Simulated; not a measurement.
Functionals compared on CH3 on the 1x1 (0001) surface of hexagonal WC (cut with top plane W), one in a 2x2 cell, started at the site 'bridge W-W (span 2.9 Å)', in the program (plane waves, PAW). The structure was relaxed with PBE; the other rows are single points on it, each with its references at the same level. Cutoff 420 eV (500 eV for r2SCAN).

Host crystal: hexagonal WC, a metal or without a clear band gap (PBE).

Set-up: 32 atoms, 8.4 Å thick at the start under the adsorbate (thin: gaps and levels are the slab's own); mesh 6x6x1; 0.1 eV smearing; dipole correction on; 12 atoms held, the rest relaxed; no symmetry held; no spin, no spin-orbit, no U, no dispersion correction. At the end it is bonded to 3 W. In PBE it is, or lies within 0.03 eV of, the lowest of the starts that converged. These notes are the PBE run's. Adsorption energies are against CH4(g) − ½ H2(g). A negative adsorption energy means that the adsorbate is more stable on the surface than in its reference.

```tsv
functional	adsorption energy (eV)	work function of the top face (eV)	change of the work function (eV)	rough cost of the single point
PBE	-0.41	3.47	-1.43	–
RPBE	[?]	[?]	[?]	about 4 core-minutes (a rough figure)
r2SCAN	-0.61	3.47	-1.60	about 7 core-minutes (a rough figure)
```

Question: Fill in the missing entries.

Answer: 
- RPBE, adsorption energy (eV): -0.06
- RPBE, work function of the top face (eV): 3.36
- RPBE, change of the work function (eV): -1.42

The program is an electronic-structure code.
